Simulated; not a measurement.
# Sc: response to strain

Start from Sc in the hcp (Mg type) structure (space group P6_3/mmc, No. 194; a = 3.3179 Å, c = 5.1860 Å; relaxed with 0.1 eV smearing). Axes: x lies along a and z along c of the hexagonal cell.

Strains are applied to the cell and any free atomic positions relax.

The values are results of an electronic-structure code, PBE, PAW, cutoff 420 eV, without spin-orbit coupling, not measurements.

Notes on the quantities. energy relative to the base: free energy F.

```csv
uniaxial strain ε_xx (%),energy relative to the base (meV/atom)
0,0.0
0.5,0.2
1,0.7
1.5,1.6
2,?
2.5,4.5
3,6.4
```

Problem. Fit ΔE = Aε² + Bε³ (ε in %) to the rows shown and predict the withheld row.

Solution. Least squares on the printed values gives A = 0.727 and B = -0.0046 meV/atom (largest residual 0.0 meV/atom); this predicts 2.9 meV/atom, and the run gives 2.9 meV/atom, in agreement.

Whether these cells are dynamically stable was not tested. The final runs are not spin-polarised.
